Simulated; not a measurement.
## CdSe, response to strain

Consider CdSe in the zinc blende structure (space group F-43m, No. 216; a = 6.082 Å). Axes: x, y, z lie along the cube axes.

Strains are applied to the cell and any free atomic positions relax.

Calculations: DFT with PBEsol, PAW potentials and a 420 eV plane-wave cutoff, without spin-orbit coupling.

Candidates:
(a) uniaxial strain ε_zz = +0.50 %
(b) uniaxial strain ε_zz = +2.50 %
(c) uniaxial strain ε_zz = +3.00 %
(d) uniaxial strain ε_zz = −2.00 %

Notes on the quantities. energy relative to the base: free energy F.

Order them by energy relative to the base, lowest first.

(a) uniaxial strain ε_zz = +0.50 % (+0.1 meV/atom), (d) uniaxial strain ε_zz = −2.00 % (+2.3 meV/atom), (b) uniaxial strain ε_zz = +2.50 % (+3.4 meV/atom), (c) uniaxial strain ε_zz = +3.00 % (+4.9 meV/atom)

No phonon test of stability was made.
